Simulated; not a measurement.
## ZnSe: holes 5.0×10^21 cm⁻³

The parent structure is ZnSe in the zinc blende structure (space group F-43m, No. 216; a = 5.733 Å).

Now apply this change: 0.236 holes added to each cell, a density of 5.0×10^21 cm⁻³, with a uniform compensating background at fixed cell and a 300 K Fermi–Dirac width.

Method: PBE, PAW, cutoff 420 eV, no spin-orbit coupling. Settings: 23×23×23 k-points, 0.0259 eV Fermi–Dirac smearing.

| quantity | base | changed | shift |
|---|---|---|---|
| gap between the host's bands | 1.15 eV | 1.29 eV | +0.14 eV |
| gap character | direct at Γ | direct at Γ | – |
| valley order (the lowest conduction-band minima on the path, energy above the VBM, named in the base's zone) | Γ 1.15 eV; L along ⟨111⟩ 2.49 eV | Γ 1.29 eV; L along ⟨111⟩ 2.63 eV | – |
| Fermi level relative to the doped band's edge (positive inside the band; to 0.05 eV) | – | +0.45 eV | – |

Final structure:

```
CELL_PARAMETERS angstrom
      0.00000     2.86650     2.86650
      2.86650     0.00000     2.86650
      2.86650     2.86650     0.00000
ATOMIC_POSITIONS crystal
  Se 0.75000 0.75000 0.75000
  Zn 0.00000 0.00000 0.00000
```
Cell charge +0.235536.

Cost of the whole job for the changed cell (relaxation, final SCF and bands): around 30 core-seconds (rough).

Charged cell with a jellium background: band edges are those of the host's band count, and energies are not comparable with the neutral cell. No symmetry-breaking start was tried, so stability is untested.
